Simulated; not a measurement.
Consider a periodic stack without vacuum, bcc Mo (0 0 1) on tetragonal HfO2 (0 0 1), 2 La on Hf sites of the substrate and one O taken out at each interface (film strained to the substrate, started from cuts of the bulks and a machine-learned relaxation; slabs La4Hf16O46 and Mo30, which can lie off the formulas): substrate slab La4Hf16O46, film Mo30, surface cells [[0, 2], [-2, 0]] and [[-2, 1], [-1, -2]], film strained by +2.0 and +2.0 %, outermost planes O/O and Mo/Mo as cut, which need not be the usual terminations and can put a slab off its formula. Its start:

```
CELL_PARAMETERS angstrom
      7.20804     0.00053     0.12096
      0.00050     7.20835    -0.09103
      2.23510    -1.22694    24.71818
ATOMIC_POSITIONS crystal
  La 0.20358 0.21464 0.08568
  Hf 0.69187 0.22006 0.09472
  Hf 0.21608 0.72007 0.08954
  La 0.71889 0.71620 0.09129
  Hf 0.91710 0.49610 0.20790
  Hf 0.43886 0.48339 0.19521
  Hf 0.94316 0.97763 0.19439
  Hf 0.41570 0.99988 0.20834
  O  0.50514 0.16539 0.04307
  O  0.01729 0.80966 0.04374
  O  0.45394 0.79840 0.04074
  O  0.01475 0.25371 0.17260
  O  0.46015 0.21341 0.15638
  O  0.97338 0.70413 0.15317
  O  0.51497 0.75523 0.17463
  O  0.17624 0.48278 0.03249
  O  0.71490 0.47527 0.01904
  O  0.22755 0.07260 0.98337
  O  0.89753 0.15934 0.02882
  O  0.32322 0.50348 0.12231
  O  0.72473 0.45052 0.14198
  O  0.21929 0.95046 0.14295
  O  0.79147 0.00837 0.12729
  Hf 0.14822 0.25443 0.31735
  Hf 0.63616 0.26420 0.30300
  Hf 0.13478 0.76464 0.30011
  Hf 0.64213 0.75422 0.31235
  Hf 0.86326 0.54754 0.41227
  Hf 0.36341 0.53338 0.41517
  Hf 0.86593 0.01116 0.40895
  Hf 0.34518 0.03805 0.42092
  O  0.92003 0.33755 0.28299
  O  0.38843 0.26817 0.26414
  O  0.89170 0.76834 0.25893
  O  0.41282 0.83040 0.27928
  O  0.93310 0.28019 0.39212
  O  0.38681 0.26009 0.37069
  O  0.88989 0.75817 0.36202
  O  0.44796 0.78963 0.38320
  O  0.18624 0.56675 0.23374
  O  0.64604 0.51239 0.24888
  O  0.14270 0.01669 0.25085
  O  0.68633 0.07197 0.23373
  O  0.18821 0.53861 0.34804
  O  0.63922 0.50773 0.35436
  O  0.14453 0.00192 0.35653
  O  0.70201 0.03373 0.34159
  La 0.03995 0.29527 0.53321
  Hf 0.54994 0.31232 0.51722
  Hf 0.07946 0.80033 0.51905
  La 0.59431 0.82541 0.52832
  O  0.32450 0.29568 0.47573
  O  0.85325 0.79340 0.46693
  O  0.33863 0.79180 0.47822
  O  0.90648 0.33665 0.63220
  O  0.39294 0.27332 0.59272
  O  0.85302 0.82767 0.58138
  O  0.43609 0.89126 0.61437
  O  0.08902 0.54268 0.45846
  O  0.61773 0.50902 0.45975
  O  0.08043 0.03910 0.46203
  O  0.61215 0.08373 0.45496
  O  0.14170 0.59264 0.57121
  O  0.62924 0.52442 0.57199
  O  0.16118 0.02729 0.56796
  O  0.72853 0.16155 0.55337
  Mo 0.73529 0.62223 0.71434
  Mo 0.93463 0.21887 0.70575
  Mo 0.32803 0.41178 0.71237
  Mo 0.53980 0.01505 0.71145
  Mo 0.13403 0.81915 0.71591
  Mo 0.62215 0.33051 0.63496
  Mo 0.86558 0.88438 0.65476
  Mo 0.25964 0.10078 0.64337
  Mo 0.46471 0.67350 0.65381
  Mo 0.09006 0.54434 0.65045
  Mo 0.68577 0.63816 0.83843
  Mo 0.89220 0.24546 0.83669
  Mo 0.28926 0.44082 0.83560
  Mo 0.49003 0.04229 0.83927
  Mo 0.08776 0.84766 0.84030
  Mo 0.61184 0.32412 0.77247
  Mo 0.80881 0.93365 0.77861
  Mo 0.20943 0.13362 0.77567
  Mo 0.41398 0.73447 0.77613
  Mo 0.01040 0.53161 0.77615
  Mo 0.62634 0.63679 0.96604
  Mo 0.83524 0.27973 0.96282
  Mo 0.23660 0.49111 0.95850
  Mo 0.49263 0.98334 0.97630
  Mo 0.01226 0.89395 0.96979
  Mo 0.56253 0.35445 0.89870
  Mo 0.76388 0.95692 0.90294
  Mo 0.17015 0.16396 0.90604
  Mo 0.35637 0.74997 0.89943
  Mo 0.96501 0.56417 0.90168
```

The start was prepared with a machine-learned potential and four earlier steps of this relaxation, and the result is one local minimum, with the in-plane cell held and forces under 0.04 eV/Å; the film can end far from its bulk form.

Level of theory: PBE (plane waves to 420 eV, PAW). Spin–orbit coupling is left out; the runs are not spin-polarised; PBE gaps are too small against experiment. Its k-point mesh 4×4×1, Fermi–Dirac width 0.05 eV.

Question: Predict the relaxed interface: its period, the heights between the slabs' outermost atoms and the contacts across the interfaces.

Answer: With the interface area held at 52.0 Å², the period comes out as 24.62 Å. The heights between the outermost atoms of the two slabs, measured along the normal, are -0.41 and 0.04 Å at the two interfaces (negative where the slabs interpenetrate). The Mo–O contacts across the interfaces within 1.22 times the sum of covalent radii is 29, mean 2.11 Å and the La–Mo contacts across the interfaces within 1.22 times the sum of covalent radii is 18, mean 3.83 Å. The Hf–Mo contacts across the interfaces within 1.22 times the sum of covalent radii is 9, mean 3.59 Å.
